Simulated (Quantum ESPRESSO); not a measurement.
A self-consistent single point of WBr6 (R-3, 7 atoms in the cell) with Quantum ESPRESSO.

Level of theory: LDA (PW92), PseudoDojo standard norm-conserving (LDA) pseudopotentials (plane waves; Quantum ESPRESSO).

The change in words: lattice scaled by 0.98. Reference geometry:
```
WBr6
1.0
    3.28023     1.89385     5.96551
   -3.28023     1.89385     5.96551
    0.00000    -3.78769     5.96551
W Br
1 6
Cartesian
  0.00000   0.00000   0.00000
 -1.26981  -1.86511  10.51105
  1.26981   1.86512   7.38548
  2.25014  -0.16713  10.51105
 -2.25014   0.16713   7.38548
 -0.98033   2.03225  10.51105
  0.98033  -2.03225   7.38548
```

Reference input (self-consistent single point, DFT, LDA (PW92), plane waves, PseudoDojo standard norm-conserving (LDA) pseudopotentials): ecutwfc = 70 Ry; occupations = smearing; smearing = fermi-dirac; degauss = 0.000734986 Ry; potentials = {W: W.upf, Br: Br.upf}; K_POINTS = automatic 3 3 3 0 0 0; conv_thr = 1e-11 Ry; mixing_beta = 0.3. This run's input differs from it in these lines:

```diff
@@ -25,5 +25,5 @@
 CELL_PARAMETERS {angstrom}
-   3.28023509     1.89384461     5.96551000
-  -3.28023509     1.89384461     5.96551000
-   0.00000000    -3.78768923     5.96551000
+   3.21463015     1.85596758     5.84620000
+  -3.21463015     1.85596758     5.84620000
+   0.00000000    -3.71193516     5.84620000
 ATOMIC_POSITIONS {crystal}
```

The program printed (abridged):

```
     Self-consistent Calculation

     iteration #  1     ecut=    70.00 Ry     beta= 0.30

     Threshold (ethr) on eigenvalues was too large:
     Diagonalizing with lowered threshold

     total energy              =    -341.33463786 Ry
     estimated scf accuracy    <       0.46045306 Ry

     iteration #  2     ecut=    70.00 Ry     beta= 0.30

     total energy              =    -341.40319526 Ry
     estimated scf accuracy    <       0.44193128 Ry

     iteration #  3     ecut=    70.00 Ry     beta= 0.30

     total energy              =    -341.44897331 Ry
     estimated scf accuracy    <       0.02387861 Ry

   [... 11 blocks of this kind left out ...]

     iteration # 15     ecut=    70.00 Ry     beta= 0.30

     total energy              =    -341.45639373 Ry
     estimated scf accuracy    <          1.7E-11 Ry

     iteration # 16     ecut=    70.00 Ry     beta= 0.30
     End of self-consistent calculation

     the Fermi energy is     3.4160 ev

!    total energy              =    -341.45639373 Ry
     estimated scf accuracy    <          7.6E-13 Ry
     smearing contrib. (-TS)   =      -0.00000000 Ry
     internal energy E=F+TS    =    -341.45639373 Ry

     convergence has been achieved in  16 iterations

     Forces acting on atoms (cartesian axes, Ry/au):

     atom    1 type  1   force =    -0.00000000   -0.00000000   -0.00000000
     atom    2 type  2   force =     0.01781988    0.00005340   -0.01242472
     atom    3 type  2   force =    -0.01781988   -0.00005340    0.01242472
     atom    4 type  2   force =    -0.00895619    0.01540577   -0.01242472
     atom    5 type  2   force =     0.00895619   -0.01540577    0.01242472
   [... lines left out ...]

     Total force =     0.053212     Total SCF correction =     0.000002

          total   stress  (Ry/bohr**3)                   (kbar)     P=        6.01
   0.00004405   0.00000000   0.00000000            6.48        0.00        0.00
  -0.00000000   0.00004405   0.00000000           -0.00        6.48        0.00
   0.00000000   0.00000000   0.00003455            0.00        0.00        5.08

   JOB DONE.
```

The run converged in 16 iterations. Against the reference run the free energy falls by 12.4 meV/atom, the pressure goes from -2.58 to 0.60 GPa, the largest force goes from 0.279 to 0.559 eV/Å and the gap on the mesh goes from 0.867 to 0.846 eV.

The starting cell comes from a database of computed structures (which also holds hypothetical and non-ambient phases and stackings), without a prior relaxation at this level. For this run, on top of that: lattice scaled by 0.98. Spin-orbit coupling is off.

Cost on one core of a shared machine: roughly 50 s.
